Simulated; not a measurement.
SiC: pressure series

The parent structure is SiC (space group Pnma, No. 62; a = 5.814 Å, b = 3.125 Å, c = 5.189 Å).

Cell and atoms are relaxed at each pressure.

Levels (PAW): PBEsol (420 eV, no spin-orbit coupling); HSE06 (420 eV, spin-orbit coupling left out).

Band gaps by level, all at the geometries relaxed with PBEsol:

| case | PBEsol | HSE06 |
|---|---|---|
| base | 2.49 eV | 3.57 eV |
| P = −2 GPa | 2.44 eV | 3.51 eV |
| P = 0.3 GPa | 2.50 eV | 3.58 eV |
| P = 0.7 GPa | 2.51 eV | (withheld) |
| P = 1.5 GPa | 2.54 eV | (withheld) |
| P = 5 GPa | 2.70 eV | 3.79 eV |
| P = 7.5 GPa | 2.74 eV | 3.80 eV |
| P = 10 GPa | 2.70 eV | (withheld) |

### Question
What belongs in the blanks?

### Answer

- P = 0.7 GPa, HSE06: 3.59 eV
- P = 1.5 GPa, HSE06: 3.62 eV
- P = 10 GPa, HSE06: 3.76 eV

Single-point levels were not relaxed again; they use the geometry named. HSE06 gaps are upper bounds (no full band path). Relaxations can't break the symmetry they start with, and stability was not tested. SiC in this structure type is a model phase that may not exist. This is not the ambient-pressure structure of SiC.
